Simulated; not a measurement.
The parent structure is SiS$_{2}$ (space group Ibam, No. 72; a = 6.366 Å, b = 11.127 Å, c = 5.593 Å; made of chains).

The other end (x = 1) is CS2 (space group Ibam, No. 72; a hypothetical phase, not in the database extracts checked; made of chains): 26.05 Å³/atom, gap 1.74 eV; this end may not be an ambient phase.

Calculations: PBE, no spin-orbit coupling.

It is then changed as follows: C replaces 25.0 % of the Si, ordered in a cell of 12 atoms (starting symmetry C2) and fully relaxed.

Starting cell:

```xyz
12
Lattice="-6.2518 0.0000 0.0000 -3.1259 -5.4639 -2.7463 -3.1259 -5.4639 8.2389" Properties=species:S:1:pos:R:3 pbc="T T T"
S     -1.1348    -1.1321     0.0000
S     -4.2607    -6.5960     2.7463
S     -8.2429    -6.5960     0.0000
S     -8.2429    -6.5960     5.4926
S     -4.2607    -4.3317     5.4926
S     -4.2607    -4.3317     0.0000
S    -11.3688    -9.7956     5.4926
S     -8.2429    -4.3317     2.7463
Si    -3.1259    -5.4639     1.3732
Si    -3.1259    -5.4639     6.8658
Si    -3.1259    -5.4639    -1.3732
C     -3.1259    -5.4639     4.1195
```

Question: How does this affect the mixing energy?

Answer: The mixing energy comes out as +39 meV/atom (against an end that may be hypothetical).

Question: What happens to the mean first-shell distances?

Answer: The mean first-shell distances is Si–S 2.145 Å (end compound 2.149 Å), C–S 1.858 Å (end compound 1.832 Å).

Question: What does the calculation give for the gap character after the change?

Answer: The gap character (in this cell's own zone, which can be folded) amounts to indirect, V₂ → M₂.

These are small ordered cells, not random alloys; other orderings at the same x differ. Stability against distortions was not tested. No dispersion term is included, though the crystal is made of chains: the SiS$_{2}$ cell given above is relaxed with PBE, and its chains come out much too far apart. Labels are those of the standard path for the cell's own space group.
